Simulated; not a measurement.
The reference is InN in the wurtzite structure (space group P6_3mc, No. 186; a = 3.581 Å, c = 5.788 Å).

The other end (x = 1) is GaN in the wurtzite structure (space group P6_3mc, No. 186): 11.76 Å³/atom, gap 1.71 eV.

All numbers come from plane-wave PAW DFT at the PBE level (unnamed code 420 eV), without spin-orbit coupling.

Before the change:

```
Quantity  Value
--------  -----
Band gap   zero
```

One thing is altered: a fraction x = 0.5 of the In sites is given to Ga, ordered in a cell of 12 atoms (starting symmetry Cm) and fully relaxed.

Tabulated Pauling electronegativity and covalent radius: In 1.78, 1.42 Å; Ga 1.81, 1.22 Å.

Starting cell:

```
CELL_PARAMETERS angstrom
     -3.41282     0.00000     0.00000
      1.70641    -2.95559    -5.51669
      0.00000    -5.91117     5.51669
ATOMIC_POSITIONS crystal
  Ga 0.27712 0.55424 0.05621
  In 0.61045 0.22091 0.72288
  In 0.94379 0.88758 0.38955
  In 0.88823 0.77646 0.77843
  Ga 0.22157 0.44313 0.44510
  Ga 0.55490 0.10980 0.11177
  N  0.40337 0.80674 0.92997
  N  0.73670 0.47340 0.59663
  N  0.07003 0.14007 0.26330
  N  0.68115 0.36229 0.98552
  N  0.01448 0.02896 0.65219
  N  0.34781 0.69562 0.31885
```

### Question
How does this affect the valence-band top at Γ?

### Answer
The valence-band top at Γ (three highest levels, from the VBM) is 0.00, -0.08, -0.18 eV.

### Question
Predict the new gap character.

### Answer
The gap character (in this cell's own zone, which can be folded) is direct at Γ.

### Question
Predict the new band gap.

### Answer
The band gap changes from zero to 0.34 eV.

### Question
Estimate the effect on the mean first-shell distances.

### Answer
The mean first-shell distances amounts to In–N 2.158 Å (shortest bond in the end compound 2.183 Å), Ga–N 2.004 Å (shortest bond in the end compound 1.967 Å).

### Question
What happens to the mixing energy?

### Answer
The mixing energy comes out as +0.05 eV/atom (to 0.01 eV only: unlike meshes or grids).

These are small ordered cells, not random alloys; other orderings at the same x differ. Stability against distortions was not tested. The final runs are not spin-polarised. A zero or small gap of InN can be the functional's error rather than a property of the material. k-point labels follow each cell's own Brillouin zone.
